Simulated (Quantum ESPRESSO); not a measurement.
Output of a Quantum ESPRESSO run (abridged):

```
     G-vector sticks info
     --------------------
     sticks:   dense  smooth     PW     G-vecs:    dense   smooth      PW
     Sum        7279    7279   1921               391071   391071   53153

     bravais-lattice index     =            4
     lattice parameter (alat)  =      19.4433  a.u.
     unit-cell volume          =    4942.5382 (a.u.)^3
     number of atoms/cell      =           16
     number of atomic types    =            2
     number of electrons       =       190.00
     number of Kohn-Sham states=          114
     kinetic-energy cutoff     =      70.0000  Ry
     charge density cutoff     =     280.0000  Ry
     scf convergence threshold =      1.0E-10
     mixing beta               =       0.4000
     number of iterations used =            8  plain     mixing
     Exchange-correlation= PBESOL
                           (   1   4  10   8   0   0   0)

     crystal axes: (cart. coord. in units of alat)
               a(1) = (   1.000000   0.000000   0.000000 )
               a(2) = (  -0.500000   0.866025   0.000000 )
               a(3) = (   0.000000   0.000000   0.776445 )

     reciprocal axes: (cart. coord. in units 2 pi/alat)
               b(1) = (  1.000000  0.577350 -0.000000 )
               b(2) = (  0.000000  1.154701  0.000000 )
               b(3) = (  0.000000 -0.000000  1.287921 )

     ./Ba.upf
     Pseudo is Norm-conserving + core correction, Zval = 10.0
     Using radial grid of 1938 points,  8 beta functions with:

     ./Bi.upf
     Pseudo is Norm-conserving + core correction, Zval = 15.0
     Using radial grid of 1474 points,  8 beta functions with:

     atomic species   valence    mass     pseudopotential
     Ba               10.00   137.32700     Ba( 1.00)
     Bi               15.00   208.98040     Bi( 1.00)

     24 Sym. Ops., with inversion, found (12 have fractional translation)

   Cartesian axes

     site n.     atom                  positions (alat units)
   [... lines left out ...]
         9        Ba     tau(   9) = (  -0.3728650   0.6458211   0.1941114  )
        10        Ba     tau(  10) = (  -0.1271350   0.2202043   0.5823341  )
        11        Bi     tau(  11) = (   0.3910900   0.0000000   0.1941114  )
        12        Bi     tau(  12) = (   0.6089100   0.0000000   0.5823341  )
        13        Bi     tau(  13) = (   0.1955450   0.3386939   0.5823341  )
        14        Bi     tau(  14) = (   0.3044550   0.5273315   0.1941114  )
        15        Bi     tau(  15) = (  -0.1955450   0.3386939   0.1941114  )
        16        Bi     tau(  16) = (  -0.3044550   0.5273315   0.5823341  )

     number of k points=     4  Marzari-Vanderbilt smearing, width (Ry)=  0.0037
                       cart. coord. in units 2pi/alat
        k(    1) = (   0.0000000   0.0000000   0.0000000), wk =   0.1666667
        k(    2) = (   0.0000000   0.0000000   0.4293069), wk =   0.3333333
        k(    3) = (   0.0000000  -0.5773503   0.0000000), wk =   0.5000000
        k(    4) = (   0.0000000  -0.5773503   0.4293069), wk =   1.0000000

     Dense  grid:   391071 G-vectors     FFT dimensions: ( 108, 108,  90)

     Initial potential from superposition of free atoms

     starting charge     189.8428, renormalised to     190.0000
     Self-consistent Calculation

     iteration #  1     ecut=    70.00 Ry     beta= 0.40
     Davidson diagonalization with overlap
     ethr =  1.00E-02,  avg # of iterations =  6.8

     Threshold (ethr) on eigenvalues was too large:
     Diagonalizing with lowered threshold

     Davidson diagonalization with overlap
     ethr =  3.40E-04,  avg # of iterations =  9.8

     total energy              =   -1541.16523097 Ry
     estimated scf accuracy    <       0.52285999 Ry

     iteration #  2     ecut=    70.00 Ry     beta= 0.40
     Davidson diagonalization with overlap
     ethr =  2.75E-04,  avg # of iterations =  8.0

     total energy              =   -1541.23527185 Ry
     estimated scf accuracy    <       0.43417101 Ry

     iteration #  3     ecut=    70.00 Ry     beta= 0.40
     Davidson diagonalization with overlap
     ethr =  2.29E-04,  avg # of iterations =  2.0

     total energy              =   -1541.29919135 Ry
     estimated scf accuracy    <       0.02271805 Ry

   [... 10 blocks of this kind left out ...]

     iteration # 14     ecut=    70.00 Ry     beta= 0.40
     Davidson diagonalization with overlap
     ethr =  1.50E-12,  avg # of iterations =  6.8

     total energy              =   -1541.30481765 Ry
     estimated scf accuracy    <          4.3E-09 Ry

     iteration # 15     ecut=    70.00 Ry     beta= 0.40
     Davidson diagonalization with overlap
     ethr =  1.50E-12,  avg # of iterations =  2.0
     End of self-consistent calculation

          k = 0.0000 0.0000 0.0000 ( 48881 PWs)   bands (ev):

   -20.6831 -20.6604 -20.6598 -20.6598 -20.6542 -20.6542 -20.6398 -20.6292
   -20.5863 -20.5862 -13.9286 -13.9286 -13.9275 -13.9273 -13.9267 -13.9267
   -13.9267 -13.9265 -13.9265 -13.9264 -13.9262 -13.9262 -13.9213 -13.9213
   -13.9210 -13.9210 -13.9205 -13.9190 -13.9190 -13.9188 -13.9177 -13.9172
   -13.9168 -13.9168 -13.9112 -13.9112 -13.9110 -13.9072 -13.9072 -13.9069
    -6.2749  -6.2449  -6.1382  -6.1382  -5.9954  -5.9954  -5.9692  -5.9494
    -5.9139  -5.9139  -5.8835  -5.8765  -5.8765  -5.8694  -5.8694  -5.8321
    -5.8137  -5.8137  -5.7730  -5.7297  -5.7081  -5.7081  -5.6941  -5.6941
    -5.6845  -5.6845  -5.6815  -5.6815  -5.5240  -5.5211  -2.2633  -1.8906
    -1.8837  -1.8837  -1.8522  -1.8522   5.2968   5.5130   5.7558   5.7558
     5.9036   5.9036   6.0836   6.1539   6.1539   6.4238   6.4238   6.7767
     6.8535   6.8535   6.9935   6.9935   7.0106   7.1875   7.9219   8.0640
     8.1184   8.2951   8.4697   8.4697   8.7515   8.7515   8.7771   8.9790
     8.9969   9.3530   9.3530   9.6251   9.6251   9.7012   9.7012   9.8757
     9.8757  10.2798

          k = 0.0000 0.0000 0.4293 ( 48832 PWs)   bands (ev):

   -20.6763 -20.6651 -20.6584 -20.6584 -20.6556 -20.6556 -20.6265 -20.6197
   -20.5997 -20.5981 -13.9284 -13.9284 -13.9277 -13.9277 -13.9276 -13.9275
   -13.9265 -13.9264 -13.9260 -13.9260 -13.9260 -13.9260 -13.9213 -13.9213
   -13.9211 -13.9211 -13.9203 -13.9191 -13.9188 -13.9188 -13.9182 -13.9178
   -13.9178 -13.9176 -13.9097 -13.9097 -13.9095 -13.9078 -13.9078 -13.9075
    -6.1320  -6.1221  -6.1221  -6.0953  -6.0551  -6.0551  -5.9804  -5.9131
    -5.8939  -5.8939  -5.8891  -5.8891  -5.8688  -5.8559  -5.8136  -5.8096
    -5.8096  -5.8029  -5.8029  -5.7359  -5.7094  -5.7094  -5.7057  -5.7057
    -5.6997  -5.6979  -5.6979  -5.6931  -5.6931  -5.6671  -2.1563  -1.9713
    -1.8674  -1.8674  -1.8511  -1.8511   5.6530   5.6793   5.6793   5.7273
     5.8788   5.8788   6.2375   6.2939   6.2939   6.3146   6.3146   6.4334
     6.5520   6.7586   6.8665   6.8665   6.8867   6.8867   7.7547   7.7959
   [... lines left out ...]
     the Fermi energy is     8.0749 ev
!    total energy              =   -1541.30481766 Ry
   [... lines left out ...]
     atom    4 type  1   force =     0.00000000    0.00000000    0.00000000
     atom    5 type  1   force =    -0.00838958   -0.00000000    0.00000000
     atom    6 type  1   force =     0.00838958    0.00000000    0.00000000
     atom    7 type  1   force =    -0.00419479   -0.00726559   -0.00000000
     atom    8 type  1   force =     0.00419479    0.00726559    0.00000000
     atom    9 type  1   force =     0.00419479   -0.00726559   -0.00000000
     atom   10 type  1   force =    -0.00419479    0.00726559   -0.00000000
     atom   11 type  2   force =    -0.00057223    0.00000000    0.00000000
     atom   12 type  2   force =     0.00057223    0.00000000   -0.00000000
     atom   13 type  2   force =    -0.00028611   -0.00049557   -0.00000000
     atom   14 type  2   force =     0.00028611    0.00049557   -0.00000000
     atom   15 type  2   force =     0.00028611   -0.00049557    0.00000000
     atom   16 type  2   force =    -0.00028611    0.00049557    0.00000000

     Total force =     0.020598     Total SCF correction =     0.000011

          total   stress  (Ry/bohr**3)                   (kbar)     P=      -14.05
  -0.00010392  -0.00000000   0.00000000          -15.29       -0.00        0.00
  -0.00000000  -0.00010392   0.00000000           -0.00      -15.29        0.00
   0.00000000   0.00000000  -0.00007865            0.00        0.00      -11.57

   JOB DONE.
```

Problem. Reconstruct the input of this run.

Solution. Other spellings and defaults could give the same log, and not every line can be read from it. The input that was run (DFT, PBEsol, plane waves, PseudoDojo standard norm-conserving (PBESOL) pseudopotentials):

```fortran
&control
    calculation = 'scf'
    prefix = 'scf'
    outdir = './work'
    pseudo_dir = './'
    tprnfor = .true.
    tstress = .true.
/
&system
    ibrav = 4
    celldm(1) = 19.443278257
    celldm(3) = 0.77644540520
    nat = 16
    ntyp = 2
    ecutwfc = 70
    occupations = 'smearing'
    smearing = 'cold'
    degauss = 0.0036749
/
&electrons
    conv_thr = 1.0d-10
    mixing_beta = 0.4
/
ATOMIC_SPECIES
Ba   137.3270  Ba.upf
Bi   208.9804  Bi.upf
ATOMIC_POSITIONS crystal
Ba    0.333333333    0.666666667    0.000000000
Ba    0.666666667    0.333333333    0.000000000
Ba    0.666666667    0.333333333    0.500000000
Ba    0.333333333    0.666666667    0.500000000
Ba    0.745730000    0.000000000    0.250000000
Ba    0.254270000    0.000000000    0.750000000
Ba    0.745730000    0.745730000    0.750000000
Ba    0.254270000    0.254270000    0.250000000
Ba    0.000000000    0.745730000    0.250000000
Ba    0.000000000    0.254270000    0.750000000
Bi    0.391090000    0.000000000    0.250000000
Bi    0.608910000    0.000000000    0.750000000
Bi    0.391090000    0.391090000    0.750000000
Bi    0.608910000    0.608910000    0.250000000
Bi    0.000000000    0.391090000    0.250000000
Bi    0.000000000    0.608910000    0.750000000
K_POINTS automatic
2 2 3  0 0 0
```

The starting cell comes from a database of computed structures (which also holds hypothetical and non-ambient phases and stackings), without a prior relaxation at this level.
